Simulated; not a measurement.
Starting geometry of a relaxation of a model of amorphous Ge₂₀S₄₀Cu₄, as a machine-learned potential (CHGNet) left it. It is a model cell: composition and starting density were chosen by hand, and all elements were melted together.

```yaml
crystal:
  lattice:
    - [11.95232, 0.00000, 0.00000]
    - [0.00000, 11.95232, 0.00000]
    - [0.00000, 0.00000, 11.95232]
  atoms:
    - { symbol: Ge, position: [0.62421, 0.84926, 0.34493] }
    - { symbol: Ge, position: [0.27409, 0.38911, 0.44828] }
    - { symbol: Ge, position: [0.50982, 0.44479, 0.04468] }
    - { symbol: Ge, position: [0.74978, 0.34845, 0.35846] }
    - { symbol: Ge, position: [0.90909, 0.01382, 0.82149] }
    - { symbol: Ge, position: [0.48522, 0.90489, 0.83045] }
    - { symbol: Ge, position: [0.41181, 0.68759, 0.74656] }
    - { symbol: Ge, position: [0.91747, 0.50125, 0.09095] }
    - { symbol: Ge, position: [0.35040, 0.90333, 0.46284] }
    - { symbol: Ge, position: [0.77109, 0.56831, 0.61118] }
    - { symbol: Ge, position: [0.86480, 0.66511, 0.35933] }
    - { symbol: Ge, position: [0.84272, 0.85971, 0.12766] }
    - { symbol: Ge, position: [0.83184, 0.98561, 0.51902] }
    - { symbol: Ge, position: [0.99438, 0.26192, 0.49019] }
    - { symbol: Ge, position: [0.40082, 0.47765, 0.26173] }
    - { symbol: Ge, position: [0.95202, 0.30168, 0.89486] }
    - { symbol: Ge, position: [0.39437, 0.08887, 0.02718] }
    - { symbol: Ge, position: [0.38831, 0.44493, 0.70311] }
    - { symbol: Ge, position: [0.06464, 0.05105, 0.01031] }
    - { symbol: Ge, position: [0.51768, 0.19068, 0.84671] }
    - { symbol: S, position: [0.90465, 0.49152, 0.28731] }
    - { symbol: S, position: [0.17669, 0.83820, 0.44028] }
    - { symbol: S, position: [0.53391, 0.58079, 0.17887] }
    - { symbol: S, position: [0.88811, 0.75698, 0.97580] }
    - { symbol: S, position: [0.23815, 0.36054, 0.63259] }
    - { symbol: S, position: [0.34607, 0.37235, 0.11648] }
    - { symbol: S, position: [0.45265, 0.35298, 0.39719] }
    - { symbol: S, position: [0.95160, 0.80611, 0.27273] }
    - { symbol: S, position: [0.26003, 0.08441, 0.17355] }
    - { symbol: S, position: [0.63647, 0.45109, 0.83394] }
    - { symbol: S, position: [0.68330, 0.67740, 0.40685] }
    - { symbol: S, position: [0.87596, 0.18731, 0.76116] }
    - { symbol: S, position: [0.84385, 0.33380, 0.04509] }
    - { symbol: S, position: [0.82987, 0.88823, 0.70130] }
    - { symbol: S, position: [0.87125, 0.03398, 0.02421] }
    - { symbol: S, position: [0.08696, 0.96701, 0.84390] }
    - { symbol: S, position: [0.33456, 0.16527, 0.86275] }
    - { symbol: S, position: [0.15391, 0.95082, 0.14202] }
    - { symbol: S, position: [0.56365, 0.17751, 0.03192] }
    - { symbol: S, position: [0.64309, 0.97783, 0.47664] }
    - { symbol: S, position: [0.57688, 0.74029, 0.81952] }
    - { symbol: S, position: [0.86184, 0.18270, 0.37053] }
    - { symbol: S, position: [0.08611, 0.55431, 0.05993] }
    - { symbol: S, position: [0.42166, 0.90619, 0.00774] }
    - { symbol: S, position: [0.56547, 0.33895, 0.72001] }
    - { symbol: S, position: [0.14777, 0.27318, 0.36397] }
    - { symbol: S, position: [0.33133, 0.85559, 0.72530] }
    - { symbol: S, position: [0.66912, 0.90780, 0.17158] }
    - { symbol: S, position: [0.10146, 0.23387, 0.98748] }
    - { symbol: S, position: [0.79393, 0.61144, 0.99184] }
    - { symbol: S, position: [0.98237, 0.45734, 0.79425] }
    - { symbol: S, position: [0.31796, 0.54780, 0.85040] }
    - { symbol: S, position: [0.78863, 0.38526, 0.54879] }
    - { symbol: S, position: [0.07737, 0.94795, 0.53030] }
    - { symbol: S, position: [0.59232, 0.04382, 0.76102] }
    - { symbol: S, position: [0.36224, 0.07679, 0.50321] }
    - { symbol: S, position: [0.43922, 0.82432, 0.31802] }
    - { symbol: S, position: [0.45206, 0.58363, 0.59561] }
    - { symbol: S, position: [0.25465, 0.55126, 0.35775] }
    - { symbol: S, position: [0.94121, 0.64216, 0.53437] }
    - { symbol: Cu, position: [0.80820, 0.52617, 0.81084] }
    - { symbol: Cu, position: [0.97110, 0.81358, 0.59919] }
    - { symbol: Cu, position: [0.12691, 0.53449, 0.87989] }
    - { symbol: Cu, position: [0.26944, 0.12655, 0.35548] }
```

The numbers are results of PBE-D3(BJ), scalar-relativistic without spin-orbit coupling (plane waves to 420 eV, PAW), not measurements. Sampling: one k-point at (1/4, 1/4, 1/4); Fermi-Dirac width 0.05 eV; no spin polarisation. The cell may change its volume and shape.

Neighbours within Ge-Ge 2.85 Å, Ge-S 2.74 Å, Ge-Cu 3.02 Å, S-S 2.39 Å, S-Cu 2.84 Å, Cu-Cu 3.17 Å count as bonded.

Problem. What does the relaxation do?

Solution. The energy falls by 94 meV/atom in 57 steps, and the largest force component goes from 0.77 to 0.024 eV/Å. The calculation finished and met its thresholds. The volume changes by -12.4 %, to 1495.0 Å³ (the energy change holds a step of up to some meV/atom where a fresh plane-wave basis is taken at the new cell). Stress components of up to 0.0 GPa stay. Mean coordination at one set of cut-offs (metal atoms count anions alone where O, N, F or Cl are present): Ge 3.60 to 3.55, S 2.25 to 2.33, Cu 3.50 to 4.00.

Problem. How do the atoms move (Å, apart from the cell's own change and a common shift)?

Solution. 
| atom | dx | dy | dz |
|---|---|---|---|
| Ge13 | -1.52 | 1.37 | 0.23 |
| S45 | 1.74 | -0.32 | 0.39 |
| S36 | 0.15 | -1.07 | 1.32 |
| S34 | 0.87 | -1.35 | 0.52 |
| Cu64 | 1.53 | 0.54 | -0.21 |
| S24 | -1.30 | 0.67 | 0.30 |
| Ge5 | 0.18 | -1.27 | 0.59 |
| S35 | 0.38 | 0.47 | 1.22 |
| S40 | 0.60 | -1.01 | 0.68 |
| S23 | -0.90 | 0.75 | -0.52 |
| S32 | 0.10 | -0.99 | 0.67 |
| S31 | -0.09 | -0.36 | -1.09 |
| S30 | 0.50 | 0.45 | -0.90 |
| Ge10 | -0.96 | 0.06 | -0.54 |
| S56 | 0.97 | 0.48 | 0.06 |
| S53 | -0.85 | -0.11 | -0.57 |
| S38 | 0.81 | 0.20 | 0.58 |
| S48 | -0.33 | 0.56 | 0.75 |
| Cu62 | -0.82 | 0.21 | -0.45 |
| S22 | -0.18 | 0.90 | 0.19 |
| Ge3 | -0.24 | 0.67 | -0.60 |
| S37 | 0.67 | 0.61 | 0.04 |
| S57 | -0.23 | -0.15 | 0.86 |
| Ge20 | 0.86 | 0.06 | 0.09 |
| Cu61 | 0.62 | 0.56 | 0.16 |
| S29 | 0.62 | 0.55 | 0.15 |
| S59 | -0.69 | 0.17 | -0.43 |
| S25 | -0.60 | 0.31 | -0.49 |
| Ge18 | -0.11 | -0.62 | -0.49 |
| Ge15 | -0.55 | 0.28 | -0.49 |
| S54 | -0.48 | 0.48 | 0.39 |
| Ge9 | 0.01 | 0.46 | 0.58 |
| Ge19 | 0.27 | -0.25 | 0.62 |
| Ge12 | -0.25 | 0.43 | 0.52 |
| S39 | 0.68 | -0.20 | 0.01 |
| Ge2 | -0.58 | -0.01 | -0.38 |
| S42 | -0.46 | -0.43 | 0.05 |
| Ge4 | -0.36 | -0.16 | -0.49 |
| S27 | -0.31 | 0.28 | -0.43 |
| Ge14 | -0.17 | -0.52 | 0.15 |
| S46 | -0.29 | -0.47 | -0.10 |
| S51 | 0.13 | -0.47 | -0.19 |
| S55 | 0.40 | -0.29 | 0.06 |
| Ge17 | 0.39 | 0.29 | -0.01 |
| S58 | -0.17 | -0.08 | -0.42 |
| S52 | -0.15 | -0.18 | -0.39 |
| Ge7 | -0.13 | -0.20 | -0.39 |
| Ge1 | -0.07 | -0.17 | 0.41 |
| S49 | 0.37 | -0.25 | 0.00 |
| S21 | 0.11 | -0.38 | -0.19 |
| Ge16 | 0.10 | -0.40 | 0.08 |
| S26 | 0.04 | 0.05 | -0.40 |
| S47 | -0.12 | 0.17 | -0.31 |
| S44 | -0.25 | 0.08 | -0.23 |
| S43 | 0.28 | 0.16 | -0.08 |
| S41 | -0.18 | -0.23 | -0.10 |
| Ge11 | 0.10 | -0.28 | -0.09 |
| S28 | 0.11 | -0.15 | -0.23 |
| S60 | 0.01 | -0.10 | -0.25 |
| Cu63 | -0.17 | -0.19 | 0.04 |
| S33 | -0.11 | 0.13 | -0.17 |
| S50 | -0.13 | 0.15 | 0.07 |
| Ge8 | 0.19 | 0.09 | -0.01 |
| Ge6 | -0.10 | 0.02 | -0.09 |
